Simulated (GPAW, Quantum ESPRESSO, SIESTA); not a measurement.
# One structure in several programs: HfS3 (P2_1/m, 8 atoms in the cell)

Self-consistent single point.

```xyz
8
Lattice="5.1140 0.0000 0.0000 0.0000 3.5848 0.0000 -1.2012 0.0000 9.0540" Properties=species:S:1:pos:R:3 pbc="T T T"
Hf     0.6781     2.6886     5.8974
Hf     3.2348     0.8962     3.1566
S      4.2644     2.6886     1.6132
S     -0.3516     0.8962     7.4408
S      0.6773     0.8962     4.0571
S      3.2355     2.6886     4.9969
S      1.7086     0.8962     7.4419
S      2.2042     2.6886     1.6121
```

Shared settings, as Quantum ESPRESSO writes them: occupations = fixed; K_POINTS = automatic 4 5 2 0 0 0. Potentials and cutoffs stand in the table.

| code | model | pressure (GPa) | largest force (eV/Å) | gap on the mesh (eV) | cutoff |
|---|---|---|---|---|---|
| Quantum ESPRESSO | LDA (PW92)+U, PseudoDojo standard norm-conserving (LDA) pseudopotentials | -2.07 | 0.367 | 1.220 | 60 Ry |
| SIESTA | LDA PW92+U, numerical atomic orbitals TZP, PseudoDojo LDA standard norm-conserving potentials (rewritten from UPF to PSML) | -2.10 | 0.925 | 1.184 | grid 400 Ry |
| GPAW | LDA (Perdew-Wang 92)+U, GPAW PAW datasets LDA (gpaw-data 1.0.1) | -0.69 | 0.550 | 1.191 | 550 eV |

Size of the force on each atom (eV/Å): Sizes of forces hide their directions.

```tsv
code	Hf1	Hf2	S3	S4	S5	S6	S7	S8
Quantum ESPRESSO	0.036	0.036	0.367	0.367	0.062	0.062	0.360	0.360
SIESTA	0.269	0.269	0.925	0.925	0.048	0.048	0.915	0.915
GPAW	0.127	0.127	0.549	0.549	0.175	0.175	0.550	0.550
```

Hubbard term: ortho-atomic; U Hf-5d 2 eV.

Gaps are read on the mesh.

On Quantum ESPRESSO's run: spin-orbit coupling is off. Spin polarisation is off. The U value is a test value, and with U on an open shell several self-consistent states can exist.

The spread over the programs that give each value: pressure within 1.41 GPa; largest force within 0.558 eV/Å; gap on the mesh within 0.036 eV.

SIESTA uses small atom-centred bases, whose incompleteness enters pressures, forces and empty levels differently from a plane-wave cutoff. The same U acts on different projectors in each program, which moves gaps, moments and pressures.

The starting cell comes from a database of computed structures (which also holds hypothetical and non-ambient phases and stackings), without a prior relaxation at this level. Its lattice was rescaled by a random factor within 2.5 % of one.

Left out of this page: unnamed code (on a method kept out of this collection).
